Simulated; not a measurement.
Starting structure for the (210) surface of bcc Na in its 1x1 cell, outermost plane spacing 0.94 Å in the ideal cut.

```xyz
12
Lattice="4.2000 0.0000 0.0000 0.0000 9.3915 0.0000 0.0000 0.0000 26.5000" Properties=species:S:1:pos:R:3 pbc="T T T"
Na     2.1000     2.8174     8.0847
Na     0.0000     5.6349     9.0238
Na     2.1000     8.4523     9.9630
Na     0.0000     1.8783    10.9021
Na     2.1000     4.6957    11.8413
Na     0.0000     7.5132    12.7804
Na     2.1000     0.9391    13.7196
Na     0.0000     3.7566    14.6587
Na     2.1000     6.5740    15.5979
Na     0.0000     0.0000    16.5370
Na     2.1000     2.8174    17.4762
Na     0.0000     5.6349    18.4153
```

All values below come from PBE (plane waves to 420 eV, PAW).

Slab: 12 atoms, 10.3 Å thick at the start (thin: gaps and levels are the slab's own); k 9x4x1, smearing 0.1 eV, dipole-corrected; all atoms relaxed; held to the start's symmetry, so lower structures may exist; no spin, no spin-orbit, no U.

Problem. Which atoms move most when this structure relaxes, how far, and what energy is gained?

Solution. the energy falls by 0.041 eV. Moves over a fifth of the largest (Å, atoms counted from 1):

| atom | Δx | Δy | Δz |
|---|---|---|---|
| Na1 | 0.00 | -0.24 | 0.24 |
| Na12 | 0.00 | 0.24 | -0.24 |
| Na4 | 0.00 | -0.06 | 0.24 |
| Na9 | 0.00 | 0.06 | -0.24 |
| Na6 | 0.00 | 0.06 | -0.21 |
| Na7 | 0.00 | -0.06 | 0.21 |
| Na3 | 0.00 | 0.06 | -0.21 |
| Na10 | 0.00 | -0.06 | 0.21 |
| Na2 | 0.00 | -0.11 | 0.03 |
| Na11 | 0.00 | 0.11 | -0.03 |

Path of the relaxation:

| step | E − E_final (eV) | largest force component (eV/Å) |
|---|---|---|
| 1 | 0.041 | 0.054 |
| 2 | 0.034 | 0.050 |
| 3 | 0.008 | 0.027 |
| 4 | 0.004 | 0.031 |
| 5 | 0.000 | 0.006 |
| 6 | 0.000 | 0.003 |
